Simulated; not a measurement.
**How the smallest direct gap on the k points sampled of YSiNO2 (model structure, P4/mmm, No. 123, 5 atoms in the cell) moves with the method**

No measured value is used here.

| level (code) | value (eV) |
|---|---|
| LDA | 2.03 |
| PBEsol | 2.06 |
| PBEsol+SOC | 2.04 |
| r²SCAN | 2.64 |
| r²SCAN+SOC | 2.62 |
| dielectric-dependent PBEsol hybrid | 3.42 |
| HSE06 | 3.43 |
| HSE06+SOC | 3.41 |
| PBE0 | 4.15 |

At these levels the smallest gap is indirect and lower: LDA 1.49, PBEsol 1.51, PBEsol+SOC 1.50, r²SCAN 2.09, r²SCAN+SOC 2.08, dielectric-dependent PBEsol hybrid 2.88, HSE06 2.89, HSE06+SOC 2.89, PBE0 3.62 eV. Computed values are for a static lattice. Levels without +SOC have no spin–orbit coupling; where heavier elements are present it shifts gaps, mostly down, and can invert bands.  The dielectric-dependent PBEsol hybrid took an exact-exchange fraction of 0.173 (1/ε∞ as computed). Values are at the PBEsol cell. Cutoffs and k meshes differ between the levels. The program's density-functional and Hartree–Fock values are scalar-relativistic unless marked +SOC, with PAW data made under PBE.

A model structure was made by putting elements into a prototype or built by hand; it is no filed structure, need not be a known phase, and can be a saddle point held by its symmetry.

The program is a quantum-chemistry and plane-wave code.
